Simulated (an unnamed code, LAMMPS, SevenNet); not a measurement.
# L1₀ (CuAu-type) TiAl, lattice parameter c

Reference value: 4.077 Å (measured, temperature not stated, no zero-point or thermal correction; as tabulated in Zope and Mishin (2003), arXiv:cond-mat/0306298).

**Question.** What do Lennard-Jones jacobson2022, SevenNet-l3i5, LDA, PBE, rVV10, r²SCAN, HSE06 give, and how far is each from the reference?

**Answer.** 
```json
[
 {"level (code)": "Lennard-Jones jacobson2022 (LAMMPS)", "value (Å)": "4.063", "difference (%)": "-0.34"},
 {"level (code)": "SevenNet-l3i5", "value (Å)": "4.068", "difference (%)": "-0.22"},
 {"level (code)": "LDA (unnamed code)", "value (Å)": "4.002", "difference (%)": "-1.84"},
 {"level (code)": "PBE (unnamed code)", "value (Å)": "4.074", "difference (%)": "-0.07"},
 {"level (code)": "rVV10 (unnamed code)", "value (Å)": "4.067", "difference (%)": "-0.25"},
 {"level (code)": "r²SCAN (unnamed code)", "value (Å)": "4.062", "difference (%)": "-0.37"},
 {"level (code)": "HSE06 (unnamed code)", "value (Å)": "4.088", "difference (%)": "+0.27"}
]
```

Leaving aside Lennard-Jones jacobson2022 (doubt noted below): The reference's temperature isn't stated, so close values are not ranked against it.

The reference isn't brought to a static lattice, while the calculations are for one, so the differences are not the levels' errors alone. The crystal itself was run without spin with r²SCAN, HSE06; a magnetic state was not tried in these runs. Lennard-Jones jacobson2022: the pair parameters belong to the elements and are mixed by rule. Lennard-Jones jacobson2022: the in-plane edge of the two-atom cell comes out at 2.907 Å, against 2.823 Å with PBE, so the close value of c hides a wrong cell shape. HSE06: exact exchange on metals is sensitive to the k mesh and can open a false gap. Cutoffs and k meshes differ between the levels. The unnamed code's density-functional and Hartree–Fock values are scalar-relativistic unless marked +SOC, with PAW data made under PBE.

Empirical potentials (Lennard-Jones jacobson2022) are fitted to chosen data: where that held the value shown, agreement is built in, and what lay outside the fit can be far off. Machine-learned potentials (SevenNet-l3i5) are trained on DFT data: a solid inside that data is no test of them.

Differences are worked out from the printed values.

The unnamed code is an electronic-structure program.
